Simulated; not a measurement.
**TiO2 (space group C2/m, No. 12; a cell from a computed database, its experimental status unchecked)**

TiO$_{2}$ is modelled in the monoclinic space group C2/m (No. 12), Pearson symbol mS24. Conventional cell: a = 12.269 Å, b = 3.755 Å, c = 6.625 Å, α = γ = 90.00°, β = 106.99°. Ti1 on 4i sees 1 O at 1.773 Å and 4 O at 1.922–2.032 Å and 1 O at 2.372 Å. Ti2 on 4i is surrounded by 4 O at 1.862–1.937 Å and 2 O at 2.146–2.162 Å. O1 on 4i is surrounded by 2 Ti at 1.862–1.922 Å and 1 Ti at 2.162 Å. O2 on 4i has 3 Ti at 1.937–2.032 Å. O3 on 4i has 1 Ti at 1.773 Å and 1 Ti at 1.866 Å. O4 on 4i is surrounded by 2 Ti at 1.960 Å and 1 Ti at 2.146 Å and 1 Ti at 2.372 Å. (Neighbours: up to the widest gap in distance over summed covalent radii, below 1.35, at either atom; cation-cation and far metal-metal contacts left out.)
(The calculation used a cell of 12 atoms; values per cell refer to that cell.)

Method: Kohn–Sham DFT with the PBE functional, run with PAW and 420 eV plane waves, without spin-orbit coupling. Settings: 8×8×4 k-points, 0.05 eV Fermi–Dirac smearing.

| Quantity | Result |
|---|---|
| Volume per atom | 12.16 Å³ |
| Density | 3.63 g/cm³ |
| Band gap | 2.76 eV, indirect, D → Γ |
| Total energy | -1212.923 eV/atom (σ→0; compares only within this code and set-up) |

Whether these cells are dynamically stable was not tested. All final runs are without spin polarisation. This is not the structure that TiO2 has at room temperature and ambient pressure.
